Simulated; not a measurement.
We consider ZrO2 (Pbca, No. 61, 24 atoms in the cell; start mp-1190186; a measured phase of this formula has another space group), described by LDA (plane waves, PAW).

Run with plane-wave cutoff 520 eV, 8×4×6 k mesh (along the axes of the cell as run), Fermi–Dirac smearing 0.01 eV, scalar-relativistic PAW data made under PBE.

Cell (relaxed at this level):

```cif
data_O16Zr8
_chemical_formula_sum 'Zr8 O16'
_space_group_name_H-M_alt 'P 1'
_space_group_IT_number 1
_cell_length_a 5.02975
_cell_length_b 9.97139
_cell_length_c 5.21134
_cell_angle_alpha 90.000
_cell_angle_beta 90.000
_cell_angle_gamma 90.000
loop_
_space_group_symop_operation_xyz
  'x, y, z'
loop_
_atom_site_label
_atom_site_type_symbol
_atom_site_fract_x
_atom_site_fract_y
_atom_site_fract_z
_atom_site_occupancy
Zr1 Zr 0.75297 0.38483 0.96520 1
Zr2 Zr 0.24703 0.61517 0.03480 1
Zr3 Zr 0.74703 0.61517 0.46520 1
Zr4 Zr 0.25297 0.38483 0.53480 1
Zr5 Zr 0.25297 0.11517 0.03480 1
Zr6 Zr 0.74703 0.88483 0.96520 1
Zr7 Zr 0.24703 0.88483 0.53480 1
Zr8 Zr 0.75297 0.11517 0.46520 1
O1 O 0.62909 0.29067 0.62410 1
O2 O 0.37091 0.70933 0.37590 1
O3 O 0.87091 0.70933 0.12410 1
O4 O 0.12909 0.29067 0.87590 1
O5 O 0.12909 0.20933 0.37590 1
O6 O 0.87091 0.79067 0.62410 1
O7 O 0.37091 0.79067 0.87590 1
O8 O 0.62909 0.20933 0.12410 1
O9 O 0.99776 0.47716 0.26112 1
O10 O 0.00224 0.52284 0.73888 1
O11 O 0.50224 0.52284 0.76112 1
O12 O 0.49776 0.47716 0.23888 1
O13 O 0.49776 0.02284 0.73888 1
O14 O 0.50224 0.97716 0.26112 1
O15 O 0.00224 0.97716 0.23888 1
O16 O 0.99776 0.02284 0.76112 1
```

**Question.** Give the computed band gap, smallest direct gap on the k points sampled and direct gap at Γ.

**Answer.** 
- band gap = 3.76 eV
- smallest direct gap on the k points sampled = 3.89 eV
- direct gap at Γ = 3.91 eV

Spin–orbit coupling is not included.

The computed numbers hold no vibrational or temperature effects.

A start named mp-… is a Materials Project structure, which need not be a measured phase.
